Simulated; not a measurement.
The parent structure is Ti$_{2}$AlC (space group P6_3/mmc, No. 194; a = 3.037 Å, c = 13.638 Å; a cell from a computed database, its experimental status unchecked).

Method: PBEsol, PAW, 420 eV (no spin-orbit coupling).

For the base:

```
Quantity   Result
--------  -------
Pressure  0.0 GPa
```

Modification: the cell is scaled by 0.9450 in all directions, atoms relaxed at fixed cell.

**Question.** How does this affect the largest internal atomic displacement?

**Answer.** The largest internal atomic displacement is 0.063 Å.

**Question.** What happens to the energy relative to the base?

**Answer.** The energy increases by 0.201 eV/atom.

**Question.** Predict the new pressure.

**Answer.** The pressure (mean of the normal stresses, compression positive) goes from zero to 35.0 GPa.

The cells carry an imposed strain or load. Whether these cells are dynamically stable was not tested. All final runs are without spin polarisation.
